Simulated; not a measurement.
A computed series for CsPbCl3: response to strain

The reference is CsPbCl$_{3}$ in the cubic perovskite structure (space group Pm-3m, No. 221).

```yaml
crystal:
  lattice:
    - [5.52086, 0.00000, 0.00000]
    - [0.00000, 5.52086, 0.00000]
    - [0.00000, 0.00000, 5.52086]
  atoms:
    - { symbol: Cs, position: [0.00000, 0.00000, 0.00000] }
    - { symbol: Pb, position: [0.50000, 0.50000, 0.50000] }
    - { symbol: Cl, position: [0.50000, 0.00000, 0.50000] }
    - { symbol: Cl, position: [0.00000, 0.50000, 0.50000] }
    - { symbol: Cl, position: [0.50000, 0.50000, 0.00000] }
```

Cartesian axes are those of the cell as printed.

Strains are applied to the cell and any free atomic positions relax.

Computed with LDA, spin-orbit coupling left out.

Notes on the quantities. energy relative to the base: free energy F.

```tsv
case	band gap	volume per atom	energy relative to the base
base	1.53 eV	33.65 Å³	0 meV/atom
tensor shear ε_xy = +0.33 %	1.51 eV	33.65 Å³	0.0 meV/atom
tensor shear ε_xy = +1.33 %	[?]	33.65 Å³	[?]
tensor shear ε_xy = +2.00 %	[?]	33.64 Å³	+0.7 meV/atom
tensor shear ε_xy = +1.67 %	1.45 eV	33.65 Å³	[?]
tensor shear ε_xy = +1.00 %	1.48 eV	33.65 Å³	+0.2 meV/atom
tensor shear ε_xy = +0.67 %	1.50 eV	33.65 Å³	+0.1 meV/atom
```

What belongs in the blanks?


- tensor shear ε_xy = +1.33 %, band gap: 1.47 eV
- tensor shear ε_xy = +1.33 %, energy relative to the base: +0.3 meV/atom
- tensor shear ε_xy = +2.00 %, band gap: 1.44 eV
- tensor shear ε_xy = +1.67 %, energy relative to the base: +0.5 meV/atom

Spin-orbit coupling, missing from the scalar runs, can matter with Pb. Whether these cells are dynamically stable was not tested. Many cubic perovskites are stable only at high temperature; tilts and polar distortions were not tested. This is not the structure that CsPbCl3 has at room temperature and ambient pressure.
